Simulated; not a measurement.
Cost and result by functional for the surface energy of the (110) surface of rutile IrO2 in its 1x1 cell (cut with top plane O, bottom plane O), outermost plane spacing 1.23 Å in the ideal cut, in the program (plane waves, PAW). Single points on the PBE structure, on one kind of machine; costs are rough ratios of the slab run's core time (references not counted) to the cheapest single point. r2SCAN's cost holds its higher cutoff (500 against 420 eV). Differences are taken against r2SCAN for comparison alone: no measured value is at hand, so the table doesn't rank accuracy.

Slab: 24 atoms, Ir8O16, 12.1 Å thick at the start; k 12x6x1, smearing 0.1 eV, dipole-corrected; all atoms relaxed; start symmetry kept, larger cells not searched; no spin, no spin-orbit, no U. These notes are the PBE run's.

```tsv
functional	relative cost	surface energy (J/m²)	less r2SCAN (J/m²)
RPBE	1	1.21	-0.57
LDA	1	1.94	0.16
PBEsol	1	1.69	-0.09
r2SCAN	2	1.78	0.00
PBE (the relaxed run's value)	–	1.45	-0.34
```

The values span 0.73 J/m², while the single points' costs differ by a factor of roughly 2. Differences are of unrounded values.

The program is an electronic-structure code.
